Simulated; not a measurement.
The reference is NaF in the rock salt structure (space group Fm-3m, No. 225; a = 4.701 Å). Axes: x, y, z lie along the cube axes.

Method: PBE, PAW, 420 eV (without spin-orbit coupling).

Before the change:

- Band gap = 6.09 eV

It is then changed as follows: compressive biaxial strain of 2.50 % in the plane normal to [111], as in epitaxy on a mismatched substrate; the out-of-plane cell vector and the atoms relax.

Q: What happens to the in-plane stress?

A: The mean in-plane stress (compression positive) is +2.4 GPa.

Q: How does this affect the out-of-plane strain?

A: The out-of-plane strain amounts to +1.65 %.

Q: What does the calculation give for the band gap after the change?

A: The band gap increases by 0.13 eV, from 6.09 eV to 6.22 eV.

No phonon test of stability was made.
